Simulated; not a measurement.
The parent structure is ScCuO$_{2}$ (space group P6_3/mmc, No. 194; a = 3.203 Å, c = 11.284 Å).

Now apply this change: an isotropic linear strain of −1.70 %; the atoms relax in the strained cell.

Levels (PAW): PBEsol (420 eV, no spin-orbit coupling); r2SCAN (500 eV, without spin-orbit coupling); HSE06 (420 eV, spin-orbit coupling left out).

One geometry, relaxed with PBEsol, under each level:

```csv
level,band gap,lowest conduction level above the VBM at special points,pressure
PBEsol,2.32 eV,M 2.32 eV; L 2.62 eV; Γ 2.83 eV; K 2.98 eV,9.00 GPa
r2SCAN,2.58 eV,M 2.58 eV; L 2.87 eV; Γ 3.13 eV; K 3.23 eV,11.96 GPa
HSE06,3.64 eV,M 3.64 eV; L 3.96 eV; Γ 4.39 eV,–
```

Single points use the geometry relaxed with PBEsol. Their cutoffs differ, which shifts pressures a little. HSE06 gaps are upper bounds (no full band path). Whether these cells are dynamically stable was not tested. No Hubbard U is applied. All final runs are without spin polarisation.
